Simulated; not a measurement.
**By hand: energy of one form of Si over another**

Consider the energy of one form of Si over another. The value is E(A) − E(B), in meV per atom.

A: Si (P6₄22), 3 atoms in the cell; this is a structure built by hand that this text hasn't matched to a measured one.
```
Si
1.0
    3.90551     0.00000     0.00000
   -1.95275     3.38227     0.00000
    0.00000     0.00000     4.11583
Si
3
Cartesian
  1.95269   0.00000   1.37194
  2.92916   1.69108   2.74388
  0.97641   1.69119   0.00000
```

B: Si (diamond, Fd-3m), 2 atoms in the cell. Conventional cell: a = 5.4697 Å, b = 5.4697 Å, c = 5.4697 Å, α = 90.00°, β = 90.00°, γ = 90.00°.

Setting: static, neutral cells (PAW) whose structures rest at the PBE level. The program runs with its PAW set soft_1. Other levels take these structures. The lattices are those relaxed with PBE, so at other levels the solids can be strained, which adds to the spread. A dispersion term (D3(BJ), or D4 for r2SCAN) was computed beside these levels and is taken off wherever the name lacks it. Space groups of crystals are read within 0.01 Å. No phonons were computed, so the higher form may be unstable once its symmetry is let go.

Total energies of the cells in eV, at zero smearing width. They compare only within one column; the weights balance every element.

```tsv
cell	atoms	weight	r2SCAN	r2SCAN+D4
A: Si (P6₄22)	3	+1	-1916.45470	-1916.84519
B: Si (diamond)	2	−3/2	-1278.12992	-1278.36392
```

r2SCAN: (-1916.45470) − 3/2 × (-1278.12992) = 0.740 eV; dividing by 3 atoms gives 247 meV/atom.

r2SCAN+D4: (-1916.84519) − 3/2 × (-1278.36392) = 0.701 eV; dividing by 3 atoms gives 234 meV/atom.

What follows from the r2SCAN value: Against the thermal energy at 300 K, k_BT = 25.9 meV, the difference of 246.7 meV per atom is 9.5 k_BT. To turn the order at 1000 K, where k_BT = 86.2 meV, the higher one would need 2.9 k_B per atom more entropy.
